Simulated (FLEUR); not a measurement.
A self-consistent single point of K₃Cd (Fm-3m, 4 atoms in the cell) with FLEUR.

Method of the run: LDA (Perdew-Zunger), all-electron FLAPW (FLEUR), scalar-relativistic valence with spin-orbit coupling in second variation (FLEUR).

```yaml
crystal:
  lattice:
    - [0.00000, 4.61034, 4.61034]
    - [4.61034, 0.00000, 4.61034]
    - [4.61034, 4.61034, 0.00000]
  atoms:
    - { symbol: K, position: [0.25000, 0.25000, 0.25000] }
    - { symbol: K, position: [0.75000, 0.75000, 0.75000] }
    - { symbol: K, position: [0.50000, 0.50000, 0.50000] }
    - { symbol: Cd, position: [0.00000, 0.00000, 0.00000] }
```

Reference input (self-consistent single point, DFT, LDA (Perdew-Zunger), all-electron FLAPW (FLEUR), scalar-relativistic valence): Kmax = 3.8 1/bohr; GmaxXC = 13.3 1/bohr; xcFunctional = pz; jspins = 1; l_soc = F; mode = gauss; fermiSmearingEnergy = 0.00183747 Htr; mesh (inpgen div1-3) = 4 4 4; inpgen gamma flag = true; Gmax = 13.3 1/bohr; numbands = 0; maxIterBroyd = 99. This run's input differs from it in these lines:

```diff
@@ -18,2 +18,3 @@
 &kpt div1=4 div2=4 div3=4 gamma=t /
+&soc 0.0 0.0 /
 &end /
@@ -31,5 +32,5 @@
       <magnetism jspins="1"/>
-      <soc l_soc="F" theta="0.0" phi="0.0" spav="F"/>
+      <soc l_soc="T" theta="0.0" phi="0.0" spav="F"/>
       <expertModes spex="0" secvar="F"/>
-      <geometryOptimization l_f="T" forcealpha="1.0" forcemix="BFGS" epsdisp="0.00001" epsforce="0.00001"/>
+      <geometryOptimization l_f="F" forcealpha="1.0" forcemix="BFGS" epsdisp="0.00001" epsforce="0.00001"/>
       <ldaU l_linMix="F" mixParam="0.05" spinf="1.0"/>
```

The program printed (abridged):

```
 Iteration:     1   Distance:       1.75338330 me/bohr^3
 Iteration:     2   Distance:       1.63089448 me/bohr^3
 Iteration:     3   Distance:       0.63722631 me/bohr^3
 Iteration:     4   Distance:       0.12088836 me/bohr^3
 Iteration:     5   Distance:       0.09974526 me/bohr^3
   [... 5 lines left out ...]
 Iteration:    11   Distance:       0.00026196 me/bohr^3
 Iteration:    12   Distance:       0.00004986 me/bohr^3
 Iteration:    13   Distance:       0.00001151 me/bohr^3
 Iteration:    14   Distance:       0.00000454 me/bohr^3
 Run finished successfully
 Stop message:
   all done

[file out, last iteration]
             iter=     14
[...]
          total density-effective poten   -1.2082656860E+04
          total charge density-energy d   -2.4515369029E+02
 Updated energy parameters for spin:           1
[...]
 fermi energy and band-weighting factors:
   [... 15 lines left out ...]

[...]
FERMIE:
          first approx. to ef    (T=0)  :   0.069104 htr   (energy of the highest occ. eigenvalue)
          number of occ. states  (T=0)  :        629
          first approx. to seigv (T=0)  : -62.556723 htr
          sum of weights of occ. states :  45.093750
          sum of semicore charge        :   0.000000 e
          fermi energy=   0.06931 har   work function=  -1.88598 ev
          number of valence electrons=  90.00000
   [... lines left out ...]
          total moment                 =     0.00000
 Direct bandgap for spin            1 :    2.5450651981839503E-002  Htr
 ---->    free energy=                     -7392.8013783522 htr
   [... lines left out ...]
 TOTAL FORCE FOR ATOM TYPE=  3  X=  0.000   Y=  0.000   Z=  0.000
                       FX_TOT= 0.000000 FY_TOT= 0.000000 FZ_TOT= 0.000000
No new postions, force convergence required= 0.00001; max force distance= 0.00000
---->    distance of charge densities for spin  1                 it=   14:     0.000005 me/bohr**3
GENERALIZED ANDERSON MIXING: alpha=   0.05000 History-length=13
     ******* it= 14  is completed********
```

The run converged in 14 iterations. 

The starting cell comes from a database of computed structures (which also holds hypothetical and non-ambient phases and stackings), without a prior relaxation at this level. Values depend on the basis (sphere radii, cutoffs, local orbitals), which need not be converged. The log's line on a gap gives a spacing of levels on this mesh, which the program prints for metals too. The log's number of valence electrons is twice the cell's true count, and its "work function" is only the Fermi energy with its sign changed: a bulk cell has no vacuum level to measure a work function from.

Cost on one core of a shared machine: roughly 4 min.
